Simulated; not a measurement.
Worked example: self-consistent single point of InCuS2 (I-42d, 8 atoms in the cell) in the unnamed code.

Level of theory: PBE (plane waves, PAW; the unnamed code).

```yaml
crystal:
  lattice:
    - [-2.77704, 2.77704, 5.59702]
    - [2.77704, -2.77704, 5.59702]
    - [2.77704, 2.77704, -5.59702]
  atoms:
    - { symbol: In, position: [0.50000, 0.50000, 0.00000] }
    - { symbol: In, position: [0.25000, 0.75000, 0.50000] }
    - { symbol: Cu, position: [0.75000, 0.25000, 0.50000] }
    - { symbol: Cu, position: [0.00000, 0.00000, 0.00000] }
    - { symbol: S, position: [0.87500, 0.90380, 0.52880] }
    - { symbol: S, position: [0.09620, 0.62500, 0.97120] }
    - { symbol: S, position: [0.37500, 0.34620, 0.47120] }
    - { symbol: S, position: [0.65380, 0.12500, 0.02880] }
```

Reference input (self-consistent single point, DFT, PBE, plane waves, default PAW files): kpoints.mp_grid.grid = 8 8 8; kpoints.mp_grid.shift = 0.5 0.5 0.5; hamiltonian.xc = pbe; hamiltonian.pseudopotentials = {kind: paw} (the program's default PAW files); scf.occupations.method = cold; scf.occupations.width = 0.0037 Ry. This run's input differs from it in these lines:

Unnamed-code input:
```diff
@@ -14,2 +14,4 @@
     - { symbol: S, position: [0.653800, 0.125000, 0.028800] }
+basis:
+  ecutrho_ratio: 2
 kpoints:
```

Output (repeated stretches shortened):

```
SCF iter   1: F=—  HF=-28058.256032 eV  |F-HF|=—  |Δ(HF+E_count)|=         —  Δρ=9.20e-4  dr2=1.02e-3  ethr=1.77e-3  ⟨swp⟩=7.1  Hψ=11637  notcnv=0  defer=21
all-band conjugate gradients solve this SCF's bands
preconditioner: auto → Resta (q_TF=auto, 2.438 Å⁻¹)
SCF iter   2: F=—  HF=-28058.257404 eV  |F-HF|=—  |Δ(HF+E_count)|=   1.38e-3  S|Δr|=   1.20e-5  Δρ=1.01e-3  dr2=1.01e-3  ethr=1.16e-6  ⟨swp⟩=2.9  Hψ=6178  notcnv=0  defer=82
   [... lines left out ...]
SCF iter   4: F=—  HF=-28058.257400 eV  |F-HF|=—  |Δ(HF+E_count)|=   1.14e-4  S|Δr|=   1.87e-6  Δρ=7.74e-5  dr2=5.07e-6  ethr=1.13e-7  ⟨swp⟩=2.0  Hψ=3994  notcnv=0  defer=82
SCF iter   5: F=—  HF=-28058.257419 eV  |F-HF|=—  |Δ(HF+E_count)|=   1.87e-5  S|Δr|=   2.14e-7  Δρ=3.05e-5  dr2=1.19e-6  ethr=5.76e-9  ⟨swp⟩=2.0  Hψ=4232  notcnv=0  defer=82
SCF iter   6: F=-28058.257420 eV  HF=-28058.257420 eV  |F-HF|=4.68e-8  |Δ(HF+E_count)|=   1.03e-6  S|Δr|=   2.03e-7  Δρ=4.77e-6  dr2=3.64e-8  ethr=1.14e-10  ⟨swp⟩=8.3  Hψ=13778  notcnv=0
SCF 1 converged in 6 iterations: F = -28058.257420 eV  dr2 = 3.64e-8
Stability not checked (fill_not_monotonic)
Free energy (F): -28058.257420 eV
F+E_penalty+E_count: -28058.257426 eV  (lagrangian_ev)
Internal energy: -28058.257420 eV  (E = F + TS)
E sigma→0 (E₀):  -28058.257420 eV
Entropy (-TS):   0.000000 eV (0.000 meV/atom)
Fermi energy:    7.997133 eV
--- Forces (eV/Å), atoms counted from 1 ---
  atom   1  In     0.00000000     0.00000000     0.00000000
  atom   2  In     0.00000000    -0.00000000     0.00000000
  atom   3  Cu     0.00000000     0.00000000     0.00000000
   [... lines left out ...]
       -0.000000      -0.000000       1.028227
  P = ⅓ Tr σ = 1.0576 GPa (10.576 kbar)
  The stress holds the Pulay correction, which leaves out the density cutoff's part. Without it, at fixed plane waves, as pw.x and ABINIT print it …
settings of this run that can trade accuracy for cost: basis.ecutrho_ratio < 4. Do not mix this run's numbers with those of runs without the same settings …
```

The run converged in 6 iterations. Against the reference run the free energy drops by 4.0 meV/atom, the pressure goes from 0.85 to 1.06 GPa, the largest force stays at 0.080 eV/Å and the gap on the mesh stays at 0.312 eV. The full log also holds: “WARN basis.ecutrho_ratio = 2 (ecutrho = 840 eV) is below the records' recommended cutoff”.

The starting cell comes from a database of computed structures (which also holds hypothetical and non-ambient phases and stackings), without a prior relaxation at this level. Its lattice was rescaled by a random factor within 2.5 % of one. The unnamed code's pressure includes its estimate of the finite-basis (Pulay) stress. The cutoff lies below the one recommended for these files. The shifted mesh does not hold Γ, so a gap read on it misses any band edge there.
